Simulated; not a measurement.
Base system: Au in the fcc (Cu type) structure (space group Fm-3m, No. 225; a = 4.1579 Å; relaxed with 0.1 eV smearing). Axes: x, y, z lie along the cube axes.

Level of theory: PBE (PAW; 420 eV plane waves; without spin-orbit coupling).

For the base:

The pressure is 0.0 GPa.

Now apply this change: biaxial strain +2.00 %, plane normal [001], relaxed out of plane (Cartesian); in-plane vectors clamped, the third vector and the atoms free.

Q: What does the calculation give for the pressure after the change?

A: The pressure (mean of the normal stresses, compression positive) goes from zero to -0.5 GPa.

Q: How does this affect the ratio −ε⊥/ε∥?

A: The ratio −ε⊥/ε∥ is 1.75.

No phonon test of stability was made.
